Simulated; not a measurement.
Cubic perovskite RbZnF3, treated with BLYP (plane waves, PAW).

Settings: plane-wave cutoff 520 eV, 8×8×8 k mesh, Fermi–Dirac smearing 0.01 eV, scalar-relativistic PAW data made under PBE.

Cell (measured lattice):

Space group Pm-3m (No. 221); a = b = c = 4.1220 Å, α = β = γ = 90.00°

```
atom  site  symmetry       x       y       z
----  ----  --------  ------  ------  ------
Rb      1a      m-3m  0.0000  0.0000  0.0000
Zn      1b      m-3m  0.5000  0.5000  0.5000
F       3c    4/mm.m  0.0000  0.5000  0.5000
```

Task: Give the computed band gap and smallest direct gap on the k points sampled.

Result: 
band gap: 3.91 eV
smallest direct gap on the k points sampled: 5.28 eV

Note: cell and atoms aren't relaxed at this level (pressure 5.9 GPa).

Spin–orbit coupling is not included.

The result took very roughly 10 core-seconds.
